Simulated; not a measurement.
**Worked sum: energy of configuration A over configuration B**

We look at the energy of configuration A over configuration B. The value is E(A) − E(B).

A: a slab of TiN (rock salt, Fm-3m) cut along (100), 35 atoms, square cell of 6.01 Å (36.1 Å²), symmetry Cm, 9.1 Å thick under 16 Å of vacuum, in-plane vectors held at the crystal's; planes from bottom to top: Ti4N4 × 4 | H | O | H, its two faces unlike (dipole correction applied); added, foreign or displaced atoms, above the top plane: OH bound through O to 1 Ti at 1.91 Å; H bound to 1 N at 1.04 Å; partly filled levels (a metallic host or states in the gap) with PBE; spin state with PBE: run without spin.

B: a slab of TiN (rock salt, Fm-3m) cut along (100), 35 atoms, square cell of 6.01 Å (36.1 Å²), symmetry Pmm2, 9.2 Å thick under 16 Å of vacuum, in-plane vectors held at the crystal's; planes from bottom to top: Ti4N4 × 4 | O | H2, its two faces unlike (dipole correction applied); added, foreign or displaced atoms, above the top plane: H2O bound through O to 1 Ti at 2.34 Å; partly filled levels (a metallic host or states in the gap) with PBE; spin state with PBE: run without spin.

The program with PAW potentials; structures come from PBE relaxations, nuclei static, no net charge. The program runs with its default PAW set. Other levels take these structures. The lattices are those relaxed with PBE, so at other levels the solids can be strained, which adds to the spread. Larger cells are relaxed from a start prepared with the learned potential CHGNet, on a coarser mesh till forces fall under 0.03 eV/Å, which some starts already meet. A dispersion term (D3(BJ), or D4 for r2SCAN) was computed beside these levels and is taken off wherever the name lacks it. Cell A has symmetry Cm and got no random move, so less symmetric positions, which may lie lower, weren't tried. Cell B has symmetry Pmm2 and got no random move, so less symmetric positions, which may lie lower, weren't tried.

Total energies of the cells in eV, at zero smearing width. They compare only within one column; the weights balance every element.

| cell | atoms | weight | PBE | RPBE |
|---|---|---|---|---|
| A: TiN(100) slab with H + OH | 35 | +1 | -46787.30102 | -46881.92585 |
| B: TiN(100) slab with H2O | 35 | −1 | -46787.19145 | -46881.86008 |

PBE: (-46787.30102) − (-46787.19145) = -0.110 eV.

RPBE: (-46881.92585) − (-46881.86008) = -0.066 eV.
